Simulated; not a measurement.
Take LiBr in the rock salt structure (space group Fm-3m, No. 225) as the base.

```
LiBr
1.0
    0.00000     2.75554     2.75554
    2.75554     0.00000     2.75554
    2.75554     2.75554     0.00000
Br Li
1 1
Cartesian
  0.00000   0.00000   0.00000
  2.75554   2.75554   2.75554
```

Cartesian axes are those of the cell as printed.

All numbers come from PBE (plane waves to 420 eV, PAW, spin-orbit coupling left out).

Base values:

The volume per atom is 20.92 Å³.

It is then changed as follows: tensile biaxial strain of 4.31 % in the plane normal to [001], as in epitaxy on a mismatched substrate; the out-of-plane cell vector and the atoms relax.

**Question.** Estimate the effect on the volume per atom and energy relative to the base.

**Answer.** The volume per atom increases by 1.12 Å³ (20.92 Å³ → 22.04 Å³); the energy rises by 8.9 meV/atom.

Whether these cells are dynamically stable was not tested.

The program is a first-principles code.
